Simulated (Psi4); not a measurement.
Psi4 1.11, BP86/def2-svp: Sc(F)2(Cp) ([F][Sc+][F].c1cc[cH-]c1), 13 atoms. The geometry is a generated start, not checked to be a minimum at this level.

```yaml
task: energy
method: bp86
basis: def2-svp
memory: 3 GB
maxiter: 100
keys_of_the_molecule_block: symmetry c1
scf_type: df (default)
e_convergence: 1e-06 (default)
d_convergence: 1e-06 (default)
dft_radial_points: 75 (default)
dft_spherical_points: 302 (default)
basis_functions: 154
grid_points: 275651
```

```xyz
13

Sc    -1.0784     0.4218     0.9732
F     -2.4071    -0.6108     1.5186
F     -1.1855     2.0230     1.7091
C      0.5428     0.9855    -0.7215
C     -0.3555     0.0377    -1.2824
C     -0.1849    -1.1891    -0.5874
C      0.7863    -0.9893     0.4285
C      1.2421     0.3551     0.3379
H      0.7726     1.9621    -1.1323
H     -0.8908     0.1564    -2.2200
H     -0.6053    -2.1445    -0.8766
H      1.2636    -1.7796     0.9968
H      2.1001     0.7717     0.8560
```

Charge 0 and multiplicity 1 are set for this test and not shown to be the ground state.

With the defaults (diis = true, scf_initial_accelerator = adiis, damping_percentage = 0, diis_max_vecs = 10, level_shift = 0, level_shift_cutoff = 0.01, guess = auto, which took SAD, diis_start = 1) it converges in 11 SCF iterations. One run each on 2 threads, with these changes:
- damping_percentage = 20
- diis_start = 4
- diis = false, scf_initial_accelerator = none, damping_percentage = 60
- scf_initial_accelerator = ediis
- guess = huckel
- level_shift = 0.1, level_shift_cutoff = 0.001
- guess = modhuckel
- diis_max_vecs = 20
- guess = sadno

Which runs fail or end elsewhere than the default run?

No convergence: diis = false, scf_initial_accelerator = none, damping_percentage = 60 (the run ends without SCF convergence in 100 iterations). The rest reach the solution of the defaults.

```csv
setting,SCF iterations,end
the defaults,11,same solution
diis_max_vecs = 20,11,same solution
"level_shift = 0.1, level_shift_cutoff = 0.001",11,same solution
scf_initial_accelerator = ediis,11,same solution
guess = sadno,13,same solution
guess = huckel,13,same solution
guess = modhuckel,14,same solution
damping_percentage = 20,22,same solution
diis_start = 4,22,same solution
"diis = false, scf_initial_accelerator = none, damping_percentage = 60",100,no convergence
```

1 further run of the study ended by our limits or in an error and is left out.
